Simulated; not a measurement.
# Response to strain in Bi

The reference is Bi (space group R-3m, No. 166; a = 4.533 Å, c = 11.653 Å (hexagonal axes); relaxed with 0.1 eV smearing). Axes: x lies along a and z along c of the hexagonal cell.

Strains are applied to the cell and any free atomic positions relax; under biaxial strain the out-of-plane vector relaxes too.

Levels (PAW, earlier PAW set): PBE-D3(BJ) (420 eV, without spin-orbit coupling); r2SCAN+rVV10 (500 eV, no spin-orbit coupling).

The base cell above is that of PBE-D3(BJ); each level relaxes its own structures.

Notes on the quantities. energy relative to the base: free energy F.

| case | energy relative to the base, PBE-D3(BJ) | energy relative to the base, r2SCAN+rVV10 |
|---|---|---|
| biaxial strain +0.33 %, plane normal [001], relaxed out of plane | +0.1 meV/atom | +0.2 meV/atom |
| isotropic strain +5.10 % | +83 meV/atom | … |
| uniaxial strain ε_xx = −3.93 % | +12 meV/atom | … |
| uniaxial strain ε_yy = −1.05 % | +0.9 meV/atom | +0.9 meV/atom |
| uniaxial strain ε_yy = +0.83 % | +0.5 meV/atom | +0.6 meV/atom |

### Question
Some entries are withheld; estimate them.

### Answer

- isotropic strain +5.10 %, energy relative to the base, r2SCAN+rVV10: +80 meV/atom
- uniaxial strain ε_xx = −3.93 %, energy relative to the base, r2SCAN+rVV10: +14 meV/atom

The two levels differ by at most about 2.5 meV/atom. They put the cases in the same order.

Stability against distortions was not tested.
